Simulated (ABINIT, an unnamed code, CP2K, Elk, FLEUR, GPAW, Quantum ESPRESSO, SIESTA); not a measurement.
Code comparison for AgCl (Fm-3m, 2 atoms in the cell)

Self-consistent single point.

```
AgCl
1.0
    0.00000     2.77266     2.77266
    2.77266     0.00000     2.77266
    2.77266     2.77266     0.00000
Ag Cl
1 1
Direct
  0.00000   0.00000   0.00000
  0.50000   0.50000   0.50000
```

All programs got the same cell, k-point mesh and kind of occupations (some realise fixed ones as a very narrow smearing) (in the unnamed code's words: kpoints.mp_grid.grid = 10 10 10; scf.occupations.method = fixed); potentials, basis and cutoffs are each program's usual ones.

```
code                                                                                                                                      model  pressure (GPa)  gap on the mesh (eV)  k-points           cutoff
----------------  -----------------------------------------------------------------------------------------------------------------------------  --------------  --------------------  --------  ---------------
unnamed                                                                                                         PBEsol, PAW files made with PBE           -2.63                 0.733        47          default
Elk                                                                    PBEsol, all-electron FP-LAPW, Elk's shipped species files, LAPW+lo basis               –                 0.704        47       rgkmax 7.5
SIESTA            GGA PBEsol, numerical atomic orbitals DZP, PseudoDojo PBEsol standard norm-conserving potentials (rewritten from UPF to PSML)           -3.39                 1.020       560      grid 400 Ry
CP2K                                                                 PBEsol, GPW, DZVP-MOLOPT-SR-GTH basis, GTH-PBE potentials (GTH_POTENTIALS)           -1.65                 0.650       504      grid 500 Ry
Quantum ESPRESSO                                                          PBEsol, PseudoDojo standard norm-conserving (PBESOL) pseudopotentials           -2.64                 0.734        47            85 Ry
GPAW                                                                                      PBEsol, GPAW PAW datasets PBEsol (made by gpaw-setup)           -2.56                 0.713        47           600 eV
ABINIT                                                           PBEsol, norm-conserving pseudopotentials (PseudoDojo nc-sr-04 PBEsol standard)           -2.70                 0.734        47            41 Ha
FLEUR                                                                           PBEsol, all-electron FLAPW (FLEUR), scalar-relativistic valence               –                 0.754        47  Kmax 4.2 1/bohr
```

A dash marks a value that a program does not give, or that is left out as unsure.

Gaps are read on the mesh.

The spread over the programs that give each value: pressure within 1.74 GPa; gap on the mesh within 0.370 eV.

The starting cell comes from a database of computed structures (which also holds hypothetical and non-ambient phases and stackings), without a prior relaxation at this level.

Problem. Why do the programs differ, and what cannot be compared?

Solution. Differences of this kind can come from the potentials, where these differ, and from what each basis and cutoff leave unconverged. The valence holds different numbers of electrons (unnamed code 26, SIESTA 26, CP2K 18, Quantum ESPRESSO 26, GPAW 24, ABINIT 26, FLEUR 24). The zero of total energies and Fermi levels follows the potentials and each program's conventions, so they are not compared here. SIESTA and CP2K use small atom-centred bases, whose incompleteness enters pressures, forces and empty levels differently from a plane-wave cutoff. Elk and FLEUR treat all electrons, but the usual bases taken here (sphere radii, linearisation, local orbitals, empty states) were not tested for convergence, so the values are no reference for the others. The unnamed code's pressure is given at a fixed set of plane waves, as the other plane-wave codes print theirs; with its correction for the finite basis it is -2.60 GPa. The programs reduce the same mesh by symmetry to different extents, which changes the work and not the result. In the gap, SIESTA (by 0.286) lies more than 0.12 eV from the median of the plane-wave programs.

Keys are those of the unnamed code.
